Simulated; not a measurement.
The parent structure is SrTe in the rock salt structure (space group Fm-3m, No. 225; a = 6.7190 Å). Axes: x, y, z lie along the cube axes.

Calculations: unnamed code, PBE, PAW, cutoff 420 eV, no spin-orbit coupling.

Perturbation: the cell is scaled by 0.9800 in all directions; the atoms relax in the strained cell.

Predict the stress tensor and what it implies for the stiffness.

Stress of the strained cell less that of the base (GPa, compression positive):
```
   2.23    0.00    0.00
   0.00    2.23    0.00
   0.00    0.00    2.23
```

Then B = −ΔP/(ΔV/V₀) with ΔV/V₀ = -0.0588 gives secant stiffness values (nonlinear terms included at this strain): B ≈ 38 GPa.

As a check, the harmonic strain energy −½ V₀ Δσ:ε is 16 meV/atom; the computed energy rise is 15 meV/atom.

Stability against distortions was not tested.
